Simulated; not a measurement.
# A computed series for SrO: carrier doping

Take SrO in the rock salt structure (space group Fm-3m, No. 225) as the base.

```yaml
crystal:
  lattice:
    - [0.00000, 2.59745, 2.59745]
    - [2.59745, 0.00000, 2.59745]
    - [2.59745, 2.59745, 0.00000]
  atoms:
    - { symbol: Sr, position: [0.50000, 0.50000, 0.50000] }
    - { symbol: O, position: [0.00000, 0.00000, 0.00000] }
```

Carriers are added at fixed cell with a uniform background; the Fermi–Dirac width is that of 300 K.

Method: PBE, PAW, 420 eV (no SOC).

Notes on the quantities. Fermi level from band edge: Fermi level relative to the doped band's edge (positive inside the band; to 0.05 eV).

```json
[
 {"change": "undoped", "Fermi level from band edge": "–", "gap between the host's bands": "3.33 eV"},
 {"change": "electrons 7.0×10^20 cm⁻³", "Fermi level from band edge": "+0.25 eV", "gap between the host's bands": "3.32 eV"},
 {"change": "electrons 2.0×10^21 cm⁻³", "Fermi level from band edge": "+0.45 eV", "gap between the host's bands": "3.31 eV"},
 {"change": "electrons 3.0×10^21 cm⁻³", "Fermi level from band edge": "+0.60 eV", "gap between the host's bands": "3.30 eV"},
 {"change": "electrons 5.0×10^21 cm⁻³", "Fermi level from band edge": "+0.80 eV", "gap between the host's bands": "3.28 eV"},
 {"change": "holes 7.0×10^20 cm⁻³", "Fermi level from band edge": "+0.05 eV", "gap between the host's bands": "3.38 eV"},
 {"change": "holes 2.0×10^21 cm⁻³", "Fermi level from band edge": "+0.10 eV", "gap between the host's bands": "3.47 eV"},
 {"change": "holes 3.0×10^21 cm⁻³", "Fermi level from band edge": "+0.10 eV", "gap between the host's bands": "3.55 eV"},
 {"change": "holes 5.0×10^21 cm⁻³", "Fermi level from band edge": "+0.15 eV", "gap between the host's bands": "3.69 eV"}
]
```

Carriers are added with a uniform compensating background; total energy and stress of such cells depend on the potential's zero and are not compared; many-body gap narrowing is missing at this level. All runs were non-spin-polarised, so magnetism of the holes in the O 2p band, which is possible at such densities, was not tested; nor was stability against distortions.
